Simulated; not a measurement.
**Response to strain in Cu3Au**

Base system: Cu₃Au in the Cu3Au type structure (space group Pm-3m, No. 221; a = 3.735 Å; relaxed with 0.1 eV smearing).

Strains are applied to the cell and any free atomic positions relax.

Calculations: unnamed code, r2SCAN, PAW, cutoff 500 eV, no SOC.

| isotropic strain (%) | pressure (GPa) |
|---|---|
| -2.72 | 16.6 |
| 0 | 0.0 |
| 0.71 | -3.2 |
| 0.98 | ? |
| 2.41 | -9.5 |

Q: Fit P = P₀ − Bδ + Cδ² with δ = (1 + ε)³ − 1 to the rows shown and predict the withheld row.

A: Least squares on the printed values gives P₀ = 0.1 GPa, B = 167 GPa, C = 515 GPa (largest residual 0.1 GPa); this predicts -4.4 GPa, and the run gives -4.4 GPa, in agreement.

Stability against distortions was not tested. All final runs are without spin polarisation.
